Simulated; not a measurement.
A computed series for Bi2Te2Se: response to strain

Start from Bi2Te2Se (space group R-3m, No. 166; a cell from a computed database, its experimental status unchecked).

```yaml
crystal:
  lattice:
    - [2.15183, 1.24236, 10.28086]
    - [-2.15183, 1.24236, 10.28086]
    - [0.00000, -2.48472, 10.28086]
  atoms:
    - { symbol: Bi, position: [0.60678, 0.60678, 0.60678] }
    - { symbol: Bi, position: [0.39322, 0.39322, 0.39322] }
    - { symbol: Te, position: [0.21652, 0.21652, 0.21652] }
    - { symbol: Te, position: [0.78348, 0.78348, 0.78348] }
    - { symbol: Se, position: [0.00000, 0.00000, 0.00000] }
```

Cartesian axes are those of the cell as printed.

Strains are applied to the cell and any free atomic positions relax; under biaxial strain the out-of-plane vector relaxes too.

Computed with r2SCAN+rVV10 (plane waves to 500 eV, PAW, without spin-orbit coupling).

Notes on the quantities. pressure: mean of the normal stresses, compression positive.

```json
[
 {"case": "base", "ratio −ε⊥/ε∥": "–", "width of the top valence band": "1.38 eV", "pressure": "0.00 GPa", "gap character": "direct at Γ"},
 {"case": "biaxial strain −4.80 %, plane normal [001], relaxed out of plane", "ratio −ε⊥/ε∥": "1.07", "width of the top valence band": "1.63 eV", "pressure": "2.83 GPa", "gap character": "___"},
 {"case": "biaxial strain +1.22 %, plane normal [001], relaxed out of plane", "ratio −ε⊥/ε∥": "___", "width of the top valence band": "1.30 eV", "pressure": "-0.59 GPa", "gap character": "direct at Γ"},
 {"case": "biaxial strain +3.47 %, plane normal [001], relaxed out of plane", "ratio −ε⊥/ε∥": "1.15", "width of the top valence band": "1.18 eV", "pressure": "-1.56 GPa", "gap character": "direct at Γ"},
 {"case": "biaxial strain +3.89 %, plane normal [001], relaxed out of plane", "ratio −ε⊥/ε∥": "___", "width of the top valence band": "1.18 eV", "pressure": "-1.73 GPa", "gap character": "direct at Γ"}
]
```

Question: Some entries are withheld; estimate them.

Answer: 
- biaxial strain −4.80 %, plane normal [001], relaxed out of plane, gap character: indirect, from Γ to a k-point away from Γ
- biaxial strain +1.22 %, plane normal [001], relaxed out of plane, ratio −ε⊥/ε∥: 1.12
- biaxial strain +3.89 %, plane normal [001], relaxed out of plane, ratio −ε⊥/ε∥: 1.16

Spin-orbit coupling, missing from the scalar runs, can matter with Bi and Te. Whether these cells are dynamically stable was not tested.

The program is a quantum-chemistry and plane-wave code.
